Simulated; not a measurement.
Consider ZnGeP2 in the chalcopyrite structure (space group I-42d, No. 122; a = 5.500 Å, c = 10.845 Å). Axes: x, y, z lie along a, b, c of the conventional cell.

Level of theory: PBE, PAW, cutoff 420 eV, no spin-orbit coupling.

The change: tensor shear ε_xz = +2.00 % (engineering shear γ = 0.0400); the atoms relax in the strained cell.

### Question
What does the calculation give for the largest internal atomic displacement and stress after the change?

### Answer
The largest internal atomic displacement amounts to 0.021 Å; the stress (xx, yy, zz, yz, xz, xy; compression positive) is (0.08, 0.00, 0.08, 0.00, -2.51, 0.00) GPa.

Stability against distortions was not tested.
